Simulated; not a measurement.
Data:

```xyz
4
Lattice="4.1616 0.0000 0.0000 0.0000 4.4019 0.0000 0.0000 0.0000 18.8669" Properties=species:S:1:pos:R:3 pbc="T T T"
Sn     3.1212     3.9105    10.8388
Sn     1.0404     1.7096     8.0281
S      1.0404     2.1403    10.5800
S      3.1212    -0.0606     8.2869
```

Level of theory: PBE, rigid bands (plane waves, PAW, scalar-relativistic). Condition of this run: biaxial strain +2 %. How the cell was made: cell and atoms relaxed with PBE, then loaded as said.

What conductivity effective mass do dilute electrons have at 300 K?

0.24 (x), 0.23 (y) mₑ.

Predict the hole conductivity mass (n e² τ/σ) at 300 K, by direction if it differs.

0.47 (x), 0.32 (y) mₑ.

And the band gap?

1.66 eV at this level; semilocal functionals usually fall short of the measured gap.

Rigid bands, one relaxation time for all states, no polarons. Spin-orbit coupling is left out; it can shift the band edges and change the masses somewhat.
